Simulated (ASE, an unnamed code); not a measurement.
One thermal frame of CoSi2, cell Co32Si64, held well above this temperature first, below the measured melting point of 1599 K (tabulated, unchecked) (supercooled) [in the CHGNet run: it was liquid; mean temperature 1446 K (target 1440 K); density 4.55 g/cm³, volume +9 % from the start crystal's; mean pressure 0.8 GPa against a target of 0], 1440 K, computed in the unnamed code (plane waves, PAW) at several levels on the same positions and k-sampling (one point, (1/4, 1/4, 1/4)); no spin polarisation or spin-orbit coupling.

The frame comes from MD with CHGNet (ASE). The base level is PBE (cutoff 420 eV), whose static pressure on this k-sampling is 2.4 GPa. On the run's last frame a denser k-mesh moved the forces by 0.039 eV/Å rms, the static pressure by 0.00 GPa and the free energy by 0 meV/atom, which is about how far such values are converged. That check is the base level's. Differences between levels on one k-sampling err less than the absolute values. Cutoffs of the other levels: 500 eV for r2SCAN, the files' default (420 eV for most) otherwise. Volume per atom 14.00 Å³.

```
level   static pressure less the base's (GPa)  rms force change from the base (eV/Å)                                   cost
------  -------------------------------------  -------------------------------------  -------------------------------------
PBE                                         0                                      0                                 (base)
r2SCAN                                    ___                                    ___         around 17 core-minutes (rough)
PBEsol                                    ___                                    ___  about 4 core-minutes (a rough figure)
LDA                                       ___                                   0.16            very roughly 4 core-minutes
```

Fill in the missing entries.


- r2SCAN, static pressure less the base's (GPa): -3.6
- r2SCAN, rms force change from the base (eV/Å): 0.11
- PBEsol, static pressure less the base's (GPa): -4.4
- PBEsol, rms force change from the base (eV/Å): 0.07
- LDA, static pressure less the base's (GPa): -7.6

The unnamed code is a quantum-chemistry and plane-wave program.
